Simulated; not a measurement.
The reference is WSe$_{2}$ (space group P6_3/mmc, No. 194; layered, stacked along the Cartesian z axis).

```xyz
6
Lattice="3.2790 0.0000 0.0000 -1.6395 2.8397 0.0000 0.0000 0.0000 12.7862" Properties=species:S:1:pos:R:3 pbc="T T T"
W      1.6395     0.9466     9.5897
W      0.0000     1.8932     3.1966
Se     1.6395     0.9466     4.8808
Se     0.0000     1.8932    11.2739
Se     0.0000     1.8932     7.9054
Se     1.6395     0.9466     1.5123
```

Cartesian axes are those of the cell as printed.

Computed with PBE-D3(BJ) (PAW, no spin-orbit coupling).

Base values:

* **Band gap**: 0.87 eV
* **Smallest direct gap**: 1.57 eV

Modification: a pure shear with ε_xz = ε_zx = 0.0033; the atoms relax in the strained cell.

**Question.** What does the calculation give for the band gap after the change?

**Answer.** The band gap goes up by 0.02 eV, from 0.87 eV to 0.89 eV.

**Question.** What does the calculation give for the smallest direct gap after the change?

**Answer.** The smallest direct gap remains 1.57 eV.

With W present, leaving out spin-orbit coupling can change the band edges. Stability against distortions was not tested.
